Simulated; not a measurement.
# A computed series for ZnCu2SnSe4: element substitutions

The reference is ZnCu2SnSe4 (space group I-4, No. 82; a = 5.699 Å, c = 11.382 Å).

Each row replaces one element on all its sites; cell and atoms are relaxed.

Method: r2SCAN (plane waves to 500 eV, PAW, without spin-orbit coupling).

Notes on the quantities. band gap: uncertain: the Fermi level lies in a band; the base alone.

```
case     band gap  lattice parameter a  c/a ratio
-------  --------  -------------------  ---------
base      0.08 eV          10.770 bohr      1.997
Sn → Be      zero          10.296 bohr      1.979
Se → Br   0.30 eV          13.062 bohr      1.456
Sn → Pt      zero          10.463 bohr      2.020
```

Whether these cells are dynamically stable was not tested. As relaxed here, BeZnCu2Se4, ZnCu2SnBr4 and ZnCu2PtSe4 are hypothetical phases, not in the database extracts checked. No Hubbard U is applied. All final runs are without spin polarisation. ZnCu2SnBr4 changed shape or symmetry markedly on relaxing and may have left the parent's structure type. ZnCu2PtSe4 has a high density of states at the Fermi level and may be magnetic at this level. The zero or small gap of ZnCu2SnSe4 can change with the level of theory.

The program is an electronic-structure code.
